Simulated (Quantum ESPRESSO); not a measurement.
Checking a run of Quantum ESPRESSO on Mg₂B₂O₅ (P-1, 18 atoms in the cell). The aim is a self-consistent single point with DFT, PBEsol, plane waves, GBRV 1.5 ultrasoft (PBESOL) pseudopotentials.

Cell that was meant: a = 3.0435 Å, b = 6.0424 Å, c = 9.0141 Å, α = 104.32°, β = 90.17°, γ = 92.10°.

Part of the input:

```fortran
   ibrav = 0,
   nat = 18,
   ntyp = 3,
   ecutwfc = 20,
   ecutrho = 100,
   occupations = 'fixed',
   nbnd = 64,
/
```

Log, with long lists cut:

```
     Message from routine setup:
     using ibrav=0 with symmetry is DISCOURAGED, use correct ibrav instead
     G-vector sticks info
   [... lines left out ...]
        k(    1) = (   0.0000000   0.0000000   0.0000000), wk =   0.0148148
        k(    2) = (   0.0000000   0.0000000   0.1161613), wk =   0.0296296
        k(    3) = (   0.0000000   0.1008054   0.0257579), wk =   0.0296296
   [... 65 lines left out ...]

     Dense  grid:    18267 G-vectors     FFT dimensions: (  20,  40,  60)

     Smooth grid:    13089 G-vectors     FFT dimensions: (  18,  36,  50)

     Initial potential from superposition of free atoms

     starting charge     110.7979, renormalised to     112.0000
     Self-consistent Calculation

     iteration #  1     ecut=    20.00 Ry     beta= 0.70

     total energy              =    -845.39723762 Ry
     estimated scf accuracy    <       2.14230742 Ry

     iteration #  2     ecut=    20.00 Ry     beta= 0.70

     total energy              =    -845.79243973 Ry
     estimated scf accuracy    <       0.81578764 Ry

     iteration #  3     ecut=    20.00 Ry     beta= 0.70

     total energy              =    -845.98025970 Ry
     estimated scf accuracy    <       0.05978566 Ry

   [... 7 blocks of this kind left out ...]

     iteration # 11     ecut=    20.00 Ry     beta= 0.70

     total energy              =    -845.99435343 Ry
     estimated scf accuracy    <          2.7E-10 Ry

     iteration # 12     ecut=    20.00 Ry     beta= 0.70
     End of self-consistent calculation

     highest occupied, lowest unoccupied level (ev):     5.9440   11.2516

!    total energy              =    -845.99435343 Ry
     estimated scf accuracy    <          7.9E-11 Ry

     convergence has been achieved in  12 iterations

     Forces acting on atoms (cartesian axes, Ry/au):

     atom    1 type  1   force =    -0.00058079    0.00322676    0.00552255
     atom    2 type  1   force =     0.00058079   -0.00322676   -0.00552255
     atom    3 type  1   force =    -0.00155530   -0.00128000   -0.00127058
     atom    4 type  1   force =     0.00155530    0.00128000    0.00127058
     atom    5 type  2   force =     0.00086262   -0.00687974    0.01142497
   [... lines left out ...]

     Total force =     0.322891     Total SCF correction =     0.000023

          total   stress  (Ry/bohr**3)                   (kbar)     P=    -2152.84
  -0.01510709  -0.00020108   0.00022060        -2222.33      -29.58       32.45
  -0.00020108  -0.01442876   0.00015909          -29.58    -2122.54       23.40
   0.00022060   0.00015909  -0.01436836           32.45       23.40    -2113.66

   JOB DONE.
```

Question: Is anything amiss in this input, and did it matter?

Answer: The run is not sound. The fault is an energy in the wrong unit. A bare number is read in the key's own unit, and eV, Ry (13.6 eV) and Ha (27.2 eV) lie far apart, so the setting ends up far from the one that was meant. To fix it, convert the value to the unit that the key expects. The run converged in 12 iterations without an error; against the sound input the free energy rises by 3.19 eV/atom, the pressure goes from 14.10 to -215.3 GPa, the largest force goes from 1.258 to 2.899 eV/Å and the gap on the mesh goes from 5.625 to 5.308 eV.

The sound input it was made from differs as follows (other fixes are possible):
```diff
-   ecutwfc = 20,
-   ecutrho = 100,
+   ecutwfc = 40,
+   ecutrho = 200,
```

With that input, the run converged in 13 iterations: free energy E − TS -11567.8086 eV; top of the valence band (on the code's own zero) 5.78 eV; gap on the k-point mesh 5.63 eV; pressure 14.10 GPa; largest force (vector length) 1.258 eV/Å (DFT, PBEsol, plane waves, GBRV 1.5 ultrasoft (PBESOL) pseudopotentials).

On the sound input: the starting cell comes from a database of computed structures (which also holds hypothetical and non-ambient phases and stackings), without a prior relaxation at this level. Its lattice was rescaled by a random factor within 2.5 % of one. With a pressure of about 14 GPa the cell is away from its equilibrium volume at this level. Forces in this geometry exceed 1 eV/Å.
